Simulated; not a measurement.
# A computed series for Cu: response to strain

Start from Cu in the fcc (Cu type) structure (space group Fm-3m, No. 225; a = 3.6299 Å; relaxed with 0.1 eV smearing). Axes: x, y, z lie along the cube axes.

Strains are applied to the cell and any free atomic positions relax.

Level of theory: PBE, without spin-orbit coupling.

Candidates:
(a) tensor shear ε_xy = +2.00 %
(b) tensor shear ε_xy = +0.29 %
(c) tensor shear ε_xy = +0.86 %

Notes on the quantities. energy relative to the base: free energy F.

**Question.** Order them by energy relative to the base, lowest first.

**Answer.** (b) tensor shear ε_xy = +0.29 % (+0.1 meV/atom), (c) tensor shear ε_xy = +0.86 % (+0.9 meV/atom), (a) tensor shear ε_xy = +2.00 % (+4.7 meV/atom)

Whether these cells are dynamically stable was not tested. The final runs are not spin-polarised.
